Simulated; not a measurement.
A structure of (CaTiO3)4/(NaNbO3)4 cubic perovskite (001) superlattice on CaTiO3 (CaTiO3 and NaNbO3 held in this type, which need not be the stable form; untilted, as the cell's symmetry holds it, where a distortion can lie lower) off equilibrium:

```
CELL_PARAMETERS angstrom
      3.88221     0.00000     0.00000
      0.00000     3.88221     0.00000
      0.00000     0.00000    31.87206
ATOMIC_POSITIONS crystal
  Ca 0.00000 0.00000 0.00000
  O  0.50000 0.50000 0.00000
  Ti 0.50000 0.50000 0.06090
  O  0.50000 0.00000 0.06090
  O  0.00000 0.50000 0.06090
  Ca 0.00000 0.00000 0.12181
  O  0.50000 0.50000 0.12181
  Ti 0.50000 0.50000 0.18271
  O  0.50000 0.00000 0.18271
  O  0.00000 0.50000 0.18271
  Ca 0.00000 0.00000 0.24361
  O  0.50000 0.50000 0.24361
  Ti 0.50000 0.50000 0.30452
  O  0.50000 0.00000 0.30452
  O  0.00000 0.50000 0.30452
  Ca 0.00000 0.00000 0.36542
  O  0.50000 0.50000 0.36542
  Ti 0.50000 0.50000 0.42632
  O  0.50000 0.00000 0.42632
  O  0.00000 0.50000 0.42632
  Na 0.00000 0.00000 0.48882
  O  0.50000 0.50000 0.48882
  Nb 0.50000 0.50000 0.55292
  O  0.50000 0.00000 0.55292
  O  0.00000 0.50000 0.55292
  Na 0.00000 0.00000 0.61702
  O  0.50000 0.50000 0.61702
  Nb 0.50000 0.50000 0.68111
  O  0.50000 0.00000 0.68111
  O  0.00000 0.50000 0.68111
  Na 0.00000 0.00000 0.74521
  O  0.50000 0.50000 0.74521
  Nb 0.50000 0.50000 0.80931
  O  0.50000 0.00000 0.80931
  O  0.00000 0.50000 0.80931
  Na 0.00000 0.00000 0.87340
  O  0.50000 0.50000 0.87340
  Nb 0.50000 0.50000 0.93750
  O  0.50000 0.00000 0.93750
  O  0.00000 0.50000 0.93750
```

All values below come from PBE (plane waves to 420 eV, PAW). No spin–orbit coupling; the runs are not spin-polarised. Its k-point mesh 10×10×1, Fermi–Dirac width 0.05 eV.

Q: What forces act on the atoms (eV/Å, in the order given), and what is the pressure?

A: 
```
atom     Fx     Fy      Fz
----  -----  -----  ------
Ca1   0.000  0.000   0.633
O2    0.000  0.000  -0.779
Ti3   0.000  0.000   1.682
O4    0.000  0.000  -0.486
O5    0.000  0.000  -0.486
Ca6   0.000  0.000   0.496
O7    0.000  0.000  -1.047
Ti8   0.000  0.000   1.273
O9    0.000  0.000  -0.359
O10   0.000  0.000  -0.359
Ca11  0.000  0.000   0.460
O12   0.000  0.000  -1.010
Ti13  0.000  0.000   1.271
O14   0.000  0.000  -0.360
O15   0.000  0.000  -0.360
Ca16  0.000  0.000   0.600
O17   0.000  0.000  -0.949
Ti18  0.000  0.000   1.868
O19   0.000  0.000  -0.722
O20   0.000  0.000  -0.722
Na21  0.000  0.000  -0.223
O22   0.000  0.000   1.122
Nb23  0.000  0.000  -1.712
O24   0.000  0.000   0.289
O25   0.000  0.000   0.289
Na26  0.000  0.000  -0.181
O27   0.000  0.000   1.121
Nb28  0.000  0.000  -1.434
O29   0.000  0.000   0.264
O30   0.000  0.000   0.264
Na31  0.000  0.000  -0.189
O32   0.000  0.000   1.088
Nb33  0.000  0.000  -1.562
O34   0.000  0.000   0.301
O35   0.000  0.000   0.301
Na36  0.000  0.000  -0.343
O37   0.000  0.000   1.140
Nb38  0.000  0.000  -2.731
O39   0.000  0.000   0.777
O40   0.000  0.000   0.777
```

Pressure: 2.96 GPa.
